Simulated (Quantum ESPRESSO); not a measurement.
Short convergence ladders for LiH (Fm-3m, 2 atoms in the cell)

```xyz
2
Lattice="-2.0502 0.0000 2.0502 0.0000 2.0502 2.0502 -2.0502 2.0502 0.0000" Properties=species:S:1:pos:R:3 pbc="T T T"
Li     0.0000     0.0000     0.0000
H     -2.0502     2.0502     2.0502
```

Base method: PBE, SSSP 1.1.2 efficiency (PBE) pseudopotentials (plane waves; Quantum ESPRESSO).

Base settings: ecutwfc = 55 Ry; ecutrho = 440 Ry; occupations = smearing; smearing = fermi-dirac; degauss = 0.0036749 Ry; potentials = {Li: li_pbe_v1.4.uspp.F.UPF, H: H.pbe-rrkjus_psl.1.0.0.UPF}; K_POINTS = automatic 10 10 10 0 0 0; conv_thr = 1e-09 Ry.

The count of work is k-points × plane waves × bands × iterations; it is no time. Core times come from one kind of shared machine, to one figure; runs under 30 s give none.

**Zone-centre phonons against the cutoff**

In this ladder: occupations = fixed; smearing = default; degauss = default; nbnd = 10; ph.x.tr2_ph = 1e-14; ph.x.fildyn = dyn.G; ph.x.epsil = true; dynmat.x.fildyn = dyn.G; dynmat.x.asr = simple. Moved along: ecutrho.

The mesh stays at the base's, so the ladder's end is converged at best in this setting alone.

Frequencies are those of the unrelaxed cell, without the LO-TO term of polar crystals.

Only quantities that move along the ladder and can be compared are tabulated.

```tsv
ecutwfc	highest zone-centre frequency (cm⁻¹)	largest Born charge (mean of the diagonal) (e)
28 Ry	521.3	1.079
33 Ry	513.7	1.049
38 Ry	514.4	1.033
47 Ry	514.5	1.028
55 Ry	514.6	1.029
66 Ry	507.8	1.030
82 Ry	507.7	1.029
```

The drop in the highest zone-centre frequency between 55 Ry and 66 Ry comes with a change of the FFT grid from 40 to 45 points along each cell vector. With an odd number of points, the H atom at the middle of the cell falls between grid points. The drop may thus be an artefact of the grid, and the ladder doesn't show which cutoff converges this frequency.

Coarsest ecutwfc that holds the largest Born charge (mean of the diagonal) within 0.01 e of the last step, with all finer ones: 38 Ry; the step before is off by 0.020 e.

**The force threshold of a relaxation**

On LiH (I4mm, 2 atoms in the cell): one atom moved by 0.15 angstrom.

In this ladder: calculation = relax; tprnfor = default; tstress = default.

The mesh stays at the base's, so the ladder's end is converged at best in this setting alone.

Only quantities that move along the ladder and can be compared are tabulated.

```csv
forc_conv_thr,free energy less the last step's (meV/atom),largest force left (eV/Å),relaxation steps
0.0078 Ry/bohr,5.29,0.1532,0
0.0039 Ry/bohr,4.33,0.1360,2
0.0019 Ry/bohr,0.00,0.0041,7
0.0012 Ry/bohr,0.00,0.0041,7
0.00078 Ry/bohr,0.00,0.0041,7
0.00039 Ry/bohr,0.00,0.0041,7
0.00019 Ry/bohr,0.00,0.0041,7
7.8e-05 Ry/bohr,0.00,0.0001,8
3.9e-05 Ry/bohr,0.00,0.0001,8
```

Coarsest forc_conv_thr that holds the free energy within 0.05 meV/atom of the last step, with all finer ones: 0.0019 Ry/bohr; the step before is off by 4.3 meV/atom.

Coarsest forc_conv_thr that holds the largest force left within 0.01 eV/Å of the last step, with all finer ones: 0.0019 Ry/bohr; the step before is off by 0.14 eV/Å.

**The size of the supercell around a displaced atom**

On LiH (Fm-3m, 4 atoms in the cell), and larger cells.

Steps: 2 x 1 x 1 supercell, one H atom moved by 0.02 angstrom along z; 2 x 2 x 1 supercell, one H atom moved by 0.02 angstrom along z; and so on, with the mesh thinned in proportion.

Only quantities that move along the ladder and can be compared are tabulated.

| atoms | largest change of a force by the displacement (eV/Å) | count of work / last | core time / last (rough) |
|---|---|---|---|
| 4 | 0.0350 | 0.11 | – |
| 8 | 0.0472 | 0.14 | – |
| 16 | 0.0470 | 0.21 | 0.2 |
| 24 | 0.0482 | 0.85 | 0.7 |
| 36 | 0.0494 | 1.0 | 1 |

Smallest size that holds the largest change of a force by the displacement within 0.005 eV/Å of the last step, with all finer ones: 8, at 0.14 of the last step's count of work; the step before is off by 0.014 eV/Å.

On the base run: the starting cell has typed, rounded lattice constants, without a prior relaxation at this level. Its lattice was rescaled by up to half a per cent.
